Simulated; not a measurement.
**A computed series for Mg: response to strain**

Base system: Mg in the hcp (Mg type) structure (space group P6_3/mmc, No. 194; a = 3.1952 Å, c = 5.1966 Å; relaxed with 0.1 eV smearing). Axes: x lies along a and z along c of the hexagonal cell.

Strains are applied to the cell and any free atomic positions relax.

Level of theory: plane-wave PAW DFT at the PBE level (unnamed code 420 eV), no SOC.

Notes on the quantities. pressure: mean of the normal stresses, compression positive; energy relative to the base: free energy F.

| variant | pressure | volume per atom | energy relative to the base |
|---|---|---|---|
| base | 0.0 GPa | 22.97 Å³ | 0 meV/atom |
| uniaxial strain ε_xx = −3.00 % | 1.2 GPa | 22.28 Å³ | +4.6 meV/atom |
| uniaxial strain ε_xx = −2.50 % | 1.0 GPa | 22.40 Å³ | +3.1 meV/atom |
| uniaxial strain ε_xx = −1.50 % | 0.6 GPa | 22.63 Å³ | +1.1 meV/atom |
| uniaxial strain ε_xx = −1.00 % | 0.4 GPa | 22.74 Å³ | +0.5 meV/atom |
| uniaxial strain ε_xx = +0.50 % | -0.2 GPa | 23.09 Å³ | +0.1 meV/atom |
| uniaxial strain ε_xx = +1.00 % | (withheld) | 23.20 Å³ | +0.5 meV/atom |
| uniaxial strain ε_xx = +1.50 % | -0.5 GPa | 23.32 Å³ | (withheld) |
| uniaxial strain ε_xx = +2.00 % | (withheld) | 23.43 Å³ | +1.7 meV/atom |
| uniaxial strain ε_xx = +3.00 % | -1.0 GPa | 23.66 Å³ | +3.8 meV/atom |

Task: What belongs in the blanks?

Result: 
- uniaxial strain ε_xx = +1.00 %, pressure: -0.4 GPa
- uniaxial strain ε_xx = +1.50 %, energy relative to the base: +1.0 meV/atom
- uniaxial strain ε_xx = +2.00 %, pressure: -0.7 GPa

Stability against distortions was not tested.
